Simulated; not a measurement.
rutile SnO2: the defect Co_Sn

These are PBE, PAW (plane waves to 420 eV) values and carry that method's errors. A 2×2×3 supercell of 72 sites was used; the energies come from a 2×2×2 shifted sampling of its zone. Site at the start: the Sn site. Charged cells carry a point-charge image correction with potential alignment at far atoms. Dielectric constants: PBE linear response of the host. Host gap at this level: 0.68 eV. Finite-size and sampling errors can reach tenths of an eV here. Levels are measured in PBE's own, too narrow, gap. Spin–orbit coupling is left out, and no Hubbard U is applied to the open shells. Each state is the lowest found from its start.

Formation energies E_f are given with the Fermi level at the valence-band maximum. Chemical conditions: O-rich (Δμ(Sn) = -4.88 eV, Δμ(Co) = -1.30 eV, bounded by CoO (R3m); only phases computed here count, gases as isolated molecules at 0 K). Co3O4, the stable cobalt oxide in oxygen, doesn't set the limit here, so the O-rich E_f is too low, and its negative sign doesn't show that Co dissolves freely. Reference phases: Co: hcp Co, ferromagnetic, Sn: beta tin.

| charge | moment (μB) | largest move off a lattice site (Å) | image correction with alignment (eV) | E_f, O-rich (eV) | above the lowest spin state (eV) |
|---|---|---|---|---|---|
| +1† | 2.0 | 0.19 | -0.04 | – | 0.00 |
| +1* | not spin-polarised | 0.16 | – | – | 0.38 |
| 0 | 1.0 | 0.15 | 0.00 | -0.14 | 0.00 |
| 0 | 1.0 | 0.15 | 0.00 | -0.14 | 0.00 |
| −1† | not spin-polarised | 0.11 | 0.31 | – | 0.00 |
| −1† | 0.0 | 0.05 | 0.31 | – | 0.12 |
| −2† | fractional | 0.05 | 0.81 | – | 0.00 |
| −2† | fractional | 0.05 | 0.81 | – | 0.00 |

* At this level the carrier isn't localised at the defect. Such a state is shallow or no state of the defect, and this cell gives it no level.

† Not settled in this cell, so no level is given: charge +1: a level filled in part, level within 0.1 eV of a band edge or past it; charge −1: level within 0.1 eV of a band edge or past it; charge −2: fractional moment, level within 0.1 eV of a band edge or past it.

Starting moments that weren't kept: charge +1 began with 4 μB and ended with 2.0; charge 0 began with 5 μB and ended with 1.0; charge −1 began with 4 μB and ended with 0.0; charge −2 began with 1 μB and ended with 3.1.

Flagged in the runs: a doubtful potential alignment, a host whose relaxation on this sampling wasn't shown to rest, a strain field that reaches the edge of the cell.

All states together cost roughly 7 core-hours.
